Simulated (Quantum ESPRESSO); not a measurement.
# How a calculation on Cs₂WBr₆ (Fm-3m, 9 atoms in the cell) responds to its settings

```
Cs2WBr6
1.0
    0.00000     5.36650     5.36650
    5.36650     0.00000     5.36650
    5.36650     5.36650     0.00000
W Br Cs
1 6 2
Direct
  0.00000   0.00000   0.00000
  0.76322   0.23678   0.23678
  0.23678   0.76322   0.23678
  0.23678   0.76322   0.76322
  0.76322   0.23678   0.76322
  0.23678   0.23678   0.76322
  0.76322   0.76322   0.23678
  0.25000   0.25000   0.25000
  0.75000   0.75000   0.75000
```

Base run A: PBEsol, PseudoDojo standard norm-conserving (PBESOL) pseudopotentials in Quantum ESPRESSO, self-consistent single point.

Its settings: ecutwfc = 75 Ry; occupations = smearing; smearing = methfessel-paxton; degauss = 0.0036749 Ry; potentials = {W: W.upf, Br: Br.upf, Cs: Cs.upf}; K_POINTS = automatic 3 3 3 0 0 0; conv_thr = 1e-10 Ry.

The starting cell comes from a database of published, mostly measured structures (it also holds non-ambient and calculated ones), without a prior relaxation at this level. Spin polarisation is off, although W⁴⁺ (5d²) carries a local moment, so all runs describe a non-magnetic state with partly filled W 5d levels, not the magnetic ground state.

ΔF is the free energy per atom less that of run A. TS is the internal energy less the free energy; with Methfessel-Paxton smearing it is no physical entropy term and can be negative.

Runs B, C, D sample the zone at Γ alone, far too little for so small a cell.

```json
[
 {"run": "A", "degauss, K_POINTS": "0.0036749 Ry, automatic 3 3 3 0 0 0", "ΔF (meV/atom)": "0.00", "pressure (GPa)": "-1.22", "largest force (eV/Å)": "0.253", "TS (meV/atom)": "-0.3", "k-points": "4"},
 {"run": "B", "degauss, K_POINTS": "0.002205 Ry, automatic 1 1 1 0 0 0", "ΔF (meV/atom)": "482.1", "pressure (GPa)": "4.26", "largest force (eV/Å)": "0.791", "TS (meV/atom)": "2.5", "k-points": "1"},
 {"run": "C", "degauss, K_POINTS": "0.0073499 Ry, automatic 1 1 1 0 0 0", "ΔF (meV/atom)": "476.3", "pressure (GPa)": "4.26", "largest force (eV/Å)": "0.791", "TS (meV/atom)": "8.3", "k-points": "1"},
 {"run": "D", "degauss, K_POINTS": "0.02205 Ry, automatic 1 1 1 0 0 0", "ΔF (meV/atom)": "459.7", "pressure (GPa)": "4.26", "largest force (eV/Å)": "0.791", "TS (meV/atom)": "24.9", "k-points": "1"},
 {"run": "E", "degauss, K_POINTS": "0.002205 Ry, automatic 2 2 2 0 0 0", "ΔF (meV/atom)": "-0.67", "pressure (GPa)": "-1.16", "largest force (eV/Å)": "0.276", "TS (meV/atom)": "0.4", "k-points": "3"},
 {"run": "F", "degauss, K_POINTS": "0.0073499 Ry, automatic 2 2 2 0 0 0", "ΔF (meV/atom)": "-1.13", "pressure (GPa)": "-1.17", "largest force (eV/Å)": "0.280", "TS (meV/atom)": "-0.2", "k-points": "3"},
 {"run": "G", "degauss, K_POINTS": "0.02205 Ry, automatic 2 2 2 0 0 0", "ΔF (meV/atom)": "-4.6", "pressure (GPa)": "-1.10", "largest force (eV/Å)": "0.277", "TS (meV/atom)": "10.2", "k-points": "3"},
 {"run": "H", "degauss, K_POINTS": "0.002205 Ry, automatic 3 3 3 0 0 0", "ΔF (meV/atom)": "-0.07", "pressure (GPa)": "-1.22", "largest force (eV/Å)": "0.252", "TS (meV/atom)": "0.1", "k-points": "4"},
 {"run": "I", "degauss, K_POINTS": "0.0073499 Ry, automatic 3 3 3 0 0 0", "ΔF (meV/atom)": "-0.31", "pressure (GPa)": "-1.21", "largest force (eV/Å)": "0.246", "TS (meV/atom)": "1.3", "k-points": "4"},
 {"run": "J", "degauss, K_POINTS": "0.02205 Ry, automatic 3 3 3 0 0 0", "ΔF (meV/atom)": "-5.0", "pressure (GPa)": "-1.11", "largest force (eV/Å)": "0.239", "TS (meV/atom)": "13.2", "k-points": "4"},
 {"run": "K", "degauss, K_POINTS": "0.002205 Ry, automatic 4 4 4 0 0 0", "ΔF (meV/atom)": "1.93", "pressure (GPa)": "-1.19", "largest force (eV/Å)": "0.238", "TS (meV/atom)": "-0.1", "k-points": "8"},
 {"run": "L", "degauss, K_POINTS": "0.0073499 Ry, automatic 4 4 4 0 0 0", "ΔF (meV/atom)": "1.78", "pressure (GPa)": "-1.19", "largest force (eV/Å)": "0.245", "TS (meV/atom)": "0.4", "k-points": "8"},
 {"run": "M", "degauss, K_POINTS": "0.02205 Ry, automatic 4 4 4 0 0 0", "ΔF (meV/atom)": "-3.8", "pressure (GPa)": "-1.08", "largest force (eV/Å)": "0.238", "TS (meV/atom)": "14.9", "k-points": "8"}
]
```

Run D against A: The free energy goes up by 460 meV/atom, the pressure goes from -1.22 to 4.26 GPa and the largest force goes from 0.253 to 0.791 eV/Å.

Run G against A: The free energy falls by 4.6 meV/atom, the pressure goes from -1.22 to -1.10 GPa and the largest force goes from 0.253 to 0.277 eV/Å.
